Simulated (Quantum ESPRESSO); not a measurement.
**A self-consistent single point of TiSnSb (Fddd, 12 atoms in the cell) with Quantum ESPRESSO**

Level of theory: PBEsol, PseudoDojo standard norm-conserving (PBESOL) pseudopotentials (plane waves; Quantum ESPRESSO).

Input:

```fortran
&CONTROL
    calculation = 'scf'
    prefix = 'tisnsb'
    outdir = './tmp/'
    pseudo_dir = './'
    tprnfor = .true.
    tstress = .true.
/
&SYSTEM
    ibrav = 0
    nat = 12
    ntyp = 3
    ecutwfc = 85
    occupations = 'smearing'
    smearing = 'marzari-vanderbilt'
    degauss = 0.0099958
/
&ELECTRONS
    conv_thr = 1.0e-11
    mixing_beta = 0.4
/
ATOMIC_SPECIES
Ti    47.8670  Ti.upf
Sn   118.7100  Sn.upf
Sb   121.7600  Sb.upf
ATOMIC_POSITIONS {angstrom}
Ti    1.3709770000    2.4528255000    2.4083925336
Ti    1.3709770000    2.4528255000    7.3390274664
Ti    2.7419540000    4.9056510000    2.4653174664
Ti    2.7419540000    4.9056510000   17.0295225336
Sn    1.3709770000    4.0897431257    4.8737100000
Sn    1.3709770000    0.8159078743    4.8737100000
Sn    2.7419540000    8.1743843743    9.7474200000
Sn    2.7419540000    1.6369176257    9.7474200000
Sb    4.1129310000    7.3584765000   13.1108647452
Sb    4.1129310000    7.3584765000   16.1313952548
Sb    2.7419540000    4.9056510000   11.2576852548
Sb    2.7419540000    4.9056510000    8.2371547452
K_POINTS {automatic}
4 4 4  0 0 0
CELL_PARAMETERS {bohr}
   0.0000000000     9.2703368530    18.4199542217
   5.1815421063     0.0000000000    18.4199542217
   5.1815421063     9.2703368530     0.0000000000
```

Log, with long lists cut:

```
     Message from routine setup:
     using ibrav=0 with symmetry is DISCOURAGED, use correct ibrav instead
     G-vector sticks info
     --------------------
     sticks:   dense  smooth     PW     G-vecs:    dense   smooth      PW
     Sum        5463    5463   1551               187289   187289   28633

     bravais-lattice index     =            0
     lattice parameter (alat)  =      20.6212  a.u.
     unit-cell volume          =    1769.5918 (a.u.)^3
     number of atoms/cell      =           12
     number of atomic types    =            3
     number of electrons       =       164.00
     number of Kohn-Sham states=           98
     kinetic-energy cutoff     =      85.0000  Ry
     charge density cutoff     =     340.0000  Ry
     scf convergence threshold =      1.0E-11
     mixing beta               =       0.4000
     number of iterations used =            8  plain     mixing
     Exchange-correlation= PBESOL
                           (   1   4  10   8   0   0   0)

     crystal axes: (cart. coord. in units of alat)
               a(1) = (   0.000000   0.449554   0.893253 )
               a(2) = (   0.251273   0.000000   0.893253 )
               a(3) = (   0.251273   0.449554   0.000000 )

     reciprocal axes: (cart. coord. in units 2 pi/alat)
               b(1) = ( -1.989871  1.112214  0.559752 )
               b(2) = (  1.989871 -1.112214  0.559752 )
               b(3) = (  1.989871  1.112214 -0.559752 )

     ./Ti.upf
     Pseudo is Norm-conserving + core correction, Zval = 12.0
     Using radial grid of 1586 points,  6 beta functions with:

     ./Sn.upf
     Pseudo is Norm-conserving + core correction, Zval = 14.0
     Using radial grid of 1630 points,  8 beta functions with:

     ./Sb.upf
     Pseudo is Norm-conserving + core correction, Zval = 15.0
     Using radial grid of 1426 points,  8 beta functions with:

     atomic species   valence    mass     pseudopotential
   [... lines left out ...]
         4        Ti     tau(   4) = (   0.2512726   0.4495537   1.5605850  )
         5        Sn     tau(   5) = (   0.1256363   0.3747839   0.4466266  )
         6        Sn     tau(   6) = (   0.1256363   0.0747698   0.4466266  )
         7        Sn     tau(   7) = (   0.2512726   0.7491004   0.8932533  )
         8        Sn     tau(   8) = (   0.2512726   0.1500071   0.8932533  )
         9        Sb     tau(   9) = (   0.3769089   0.6743306   1.2014793  )
        10        Sb     tau(  10) = (   0.3769089   0.6743306   1.4782806  )
        11        Sb     tau(  11) = (   0.2512726   0.4495537   1.0316540  )
        12        Sb     tau(  12) = (   0.2512726   0.4495537   0.7548526  )

     number of k points=    18  Marzari-Vanderbilt smearing, width (Ry)=  0.0100
                       cart. coord. in units 2pi/alat
        k(    1) = (   0.0000000   0.0000000   0.0000000), wk =   0.0312500
        k(    2) = (   0.4974677   0.2780535  -0.1399379), wk =   0.2500000
        k(    3) = (  -0.9949354  -0.5561071   0.2798758), wk =   0.1250000
   [... 15 lines left out ...]

     Dense  grid:   187289 G-vectors     FFT dimensions: ( 128, 120,  64)

     Initial potential from superposition of free atoms

     starting charge     163.9864, renormalised to     164.0000
     Self-consistent Calculation

     iteration #  1     ecut=    85.00 Ry     beta= 0.40
     Davidson diagonalization with overlap
     ethr =  1.00E-02,  avg # of iterations =  2.0

     Threshold (ethr) on eigenvalues was too large:
     Diagonalizing with lowered threshold

     Davidson diagonalization with overlap
     ethr =  8.57E-04,  avg # of iterations =  1.6

     total energy              =   -1829.57012361 Ry
     estimated scf accuracy    <       1.40614867 Ry

     iteration #  2     ecut=    85.00 Ry     beta= 0.40
     Davidson diagonalization with overlap
     ethr =  8.57E-04,  avg # of iterations =  6.1

     total energy              =   -1829.75130855 Ry
     estimated scf accuracy    <       3.59118878 Ry

     iteration #  3     ecut=    85.00 Ry     beta= 0.40
     Davidson diagonalization with overlap
     ethr =  8.57E-04,  avg # of iterations =  5.3

     total energy              =   -1830.08389656 Ry
     estimated scf accuracy    <       0.08081958 Ry

   [... 12 blocks of this kind left out ...]

     iteration # 16     ecut=    85.00 Ry     beta= 0.40
     Davidson diagonalization with overlap
     ethr =  3.06E-13,  avg # of iterations =  2.2

     total energy              =   -1830.13292599 Ry
     estimated scf accuracy    <          4.7E-11 Ry

     iteration # 17     ecut=    85.00 Ry     beta= 0.40
     Davidson diagonalization with overlap
     ethr =  1.00E-13,  avg # of iterations =  4.8
     End of self-consistent calculation

          k = 0.0000 0.0000 0.0000 ( 23399 PWs)   bands (ev):

   -43.4499 -43.4498 -43.3886 -43.3886 -19.9482 -19.9467 -19.9130 -19.9126
   -19.8992 -19.8957 -19.8532 -19.8531 -19.8372 -19.8370 -19.4565 -19.4564
   -15.7353 -15.7226 -15.7071 -15.6919 -15.6679 -15.6630 -15.6431 -15.6407
   -15.6391 -15.6373 -15.6363 -15.6325 -15.6282 -15.6276 -15.6275 -15.6219
   -15.6217 -15.6076 -15.6023 -15.5951  -8.0784  -8.0774  -8.0647  -8.0631
    -8.0172  -8.0145  -8.0094  -8.0094  -8.0066  -8.0048  -8.0013  -7.9971
    -7.9931  -7.9929  -7.9566  -7.9550  -7.9486  -7.9486  -7.9176  -7.9140
     1.3464   2.7591   2.9458   5.4504   5.5536   5.8237   7.8704   8.0668
     9.3287   9.3471   9.5345   9.5890   9.9305   9.9732  10.0607  10.2676
    10.6290  10.9927  10.9992  11.1520  11.3532  11.3596  11.6065  11.8127
    12.2230  12.3103  12.5141  12.7731  14.0005  14.0236  14.1582  14.4970
    14.9236  15.0640  15.1714  15.2369  15.2534  15.2833  15.3394  15.3483
    15.6556  15.7400

          k = 0.4975 0.2781-0.1399 ( 23416 PWs)   bands (ev):

   -43.4498 -43.4409 -43.3976 -43.3886 -19.9482 -19.9143 -19.9049 -19.8970
   -19.8891 -19.8766 -19.8627 -19.8545 -19.8457 -19.8366 -19.5305 -19.4569
   -15.7344 -15.7239 -15.7056 -15.6919 -15.6736 -15.6648 -15.6449 -15.6403
   -15.6371 -15.6357 -15.6346 -15.6324 -15.6300 -15.6273 -15.6239 -15.6223
   -15.6189 -15.6075 -15.6012 -15.5949  -8.0948  -8.0943  -8.0856  -8.0855
    -8.0206  -8.0205  -8.0146  -8.0119  -8.0065  -8.0004  -7.9811  -7.9799
    -7.9729  -7.9709  -7.9523  -7.9505  -7.9437  -7.9434  -7.9199  -7.9178
     1.7267   2.7935   3.4907   4.9610   5.3641   5.4212   6.9632   6.9964
     8.5241   8.8902   9.1124   9.4331   9.8005  10.0480  10.3997  10.7570
    11.1679  11.1832  11.4870  11.6442  11.7735  11.8940  12.1971  12.3507
    12.5530  12.6176  12.8844  13.5529  14.0521  14.2259  14.4138  14.6483
    14.7431  14.8551  15.0081  15.1272  15.1522  15.2613  15.3211  15.4579
    15.6391  16.0255

   [... 16 blocks of this kind left out ...]

     the Fermi energy is    12.9863 ev

!    total energy              =   -1830.13292599 Ry
   [... lines left out ...]

     convergence has been achieved in  17 iterations

     Forces acting on atoms (cartesian axes, Ry/au):

     atom    1 type  1   force =    -0.00000000    0.00000000    0.00185597
     atom    2 type  1   force =     0.00000000    0.00000000   -0.00185597
     atom    3 type  1   force =     0.00000000    0.00000000   -0.00185597
     atom    4 type  1   force =     0.00000000    0.00000000    0.00185597
     atom    5 type  2   force =    -0.00000000   -0.00042754    0.00000000
     atom    6 type  2   force =     0.00000000    0.00042754   -0.00000000
     atom    7 type  2   force =     0.00000000    0.00042754   -0.00000000
     atom    8 type  2   force =    -0.00000000   -0.00042754    0.00000000
     atom    9 type  3   force =     0.00000000    0.00000000   -0.00253133
     atom   10 type  3   force =     0.00000000    0.00000000    0.00253133
     atom   11 type  3   force =     0.00000000   -0.00000000    0.00253133
     atom   12 type  3   force =     0.00000000    0.00000000   -0.00253133

     Total force =     0.006336     Total SCF correction =     0.000001

          total   stress  (Ry/bohr**3)                   (kbar)     P=      -29.33
  -0.00021853   0.00000000  -0.00000000          -32.15        0.00       -0.00
   0.00000000  -0.00022004  -0.00000000            0.00      -32.37       -0.00
   0.00000000  -0.00000000  -0.00015964            0.00       -0.00      -23.48

   JOB DONE.
```

The run converged in 17 iterations.

The starting cell comes from a database of computed structures (which also holds hypothetical and non-ambient phases and stackings), without a prior relaxation at this level. Its lattice was rescaled by a random factor within 2.5 % of one. Spin polarisation is off.

Cost on one core of a shared machine: roughly 70 min.
